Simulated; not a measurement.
Consider interstitial H in monoclinic ZrO2 with all lengths changed by -1 %, charge state -1. The step: several atoms move together, H the farthest; the atom moves 2.79 Å along (-0.52, -0.12, -0.23) of the unit cell; the moving atom starts with neighbours O at 2.15, 2 O at 2.16, O at 2.29; Zr at 1.99, Zr at 2.05, Zr at 2.39 Å and ends with O at 2.15, 2 O at 2.16, O at 2.29; Zr at 1.99, Zr at 2.05, Zr at 2.39 Å. DFT values are from the program (plane-wave PAW, 420 eV unless said) in a cell of 96 host sites, spin-restricted, static, with no finite-size correction. The charge state is imposed; whether it is stable for some Fermi level was not computed. Sites that were not tried may lie lower. At the saddle point, on the k-point mesh, the highest filled level lies in the host's gap and no electrons lie in the host's conduction band. For the PBE band: the saddle point's order was not checked, and it lies on a symmetry element of the cell, where a band can be held.

```
Level                                                              Forward barrier (eV)  Cost of the band or of the saddle's single point
-----------------------------------------------------------------  --------------------  ------------------------------------------------
PBE, the Γ point alone, band relaxed                                               0.48                      very roughly 21 core-minutes
PBE, a 2×2×2 k-point mesh shifted by half a step, same geometries                  0.48                     around 6 core-minutes (rough)
```

The program is a code for electronic structure.
